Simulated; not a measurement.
Cl on the 1x1 (0001) surface of TiB2 (cut with top plane 2 B), one in a 2x2 cell, energies for each (31.9 Å²). Energies are against ½ Cl2(g), without zero-point or thermal terms; each row is named by its start.

Calculation: PBE (plane waves to 420 eV, PAW).

Model: 45-atom slab, 9.5 Å thick at the start under the adsorbate (thin: gaps and levels are the slab's own), 5x5x1 mesh, Fermi-Dirac 0.1 eV, dipole correction, 20 atoms held, the rest relaxed; each run with such symmetry as its start has; no spin, no spin-orbit, no U, no dispersion correction.

A negative adsorption energy means that the adsorbate is more stable on the surface than in its reference. Heights count from the host atoms within 0.3 Å of the top one.

```csv
starting site,E_ads (eV),height (Å),nearest host atom (Å),bonded to,Δ work function (eV),lateral drift (Å)
top B,-1.51,2.05,B 1.87,B,-0.03,0.0
over Ti at depth 1.5 Å (held over the hollow by the symmetry of its start),0.15,2.23,B 2.84,none within bonding distance,0.58,0.0
hollow beside B,-1.51,2.05,B 1.86,B,-0.03,0.9
```
